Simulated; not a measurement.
The parent structure is Pt in the fcc (Cu type) structure (space group Fm-3m, No. 225; a = 3.972 Å; relaxed with 0.1 eV smearing). Axes: x, y, z lie along the cube axes.

(Cell as relaxed with PBE.)

Levels (PAW, earlier PAW set): PBE (420 eV, without spin-orbit coupling); r2SCAN (500 eV, no SOC).

Each level relaxes its own structure.

```json
[
 {"base": "volume per atom", "PBE": "15.66 Å³", "r2SCAN": "15.31 Å³"},
 {"base": "lattice parameter a", "PBE": "3.972 Å", "r2SCAN": "3.942 Å"},
 {"base": "band gap", "PBE": "zero", "r2SCAN": "zero"}
]
```

It is then changed as follows: uniaxial stress, 0.5 GPa tension along x; all other stress components relax to zero.

| quantity | PBE | r2SCAN |
|---|---|---|
| strain response (xx, yy, zz) | (+0.39, −0.16, −0.16) % | … |
| shortest interatomic distance | 2.804 Å | … |
| energy relative to the base (free energy F) | +0.1 meV/atom | … |

Problem. What does r2SCAN give?

Solution. 
- strain response (xx, yy, zz), r2SCAN: (+0.37, −0.15, −0.15) %
- shortest interatomic distance, r2SCAN: 2.783 Å
- energy relative to the base (free energy F), r2SCAN: +0.1 meV/atom

PBE's shortest interatomic distance lies 0.021 Å above r2SCAN's (0.8 %); the two agree on the energy relative to the base. Neither level is exact; r2SCAN is the comparison here, not a measurement.

Stability under load was not tested beyond the relaxation. All final runs are without spin polarisation.
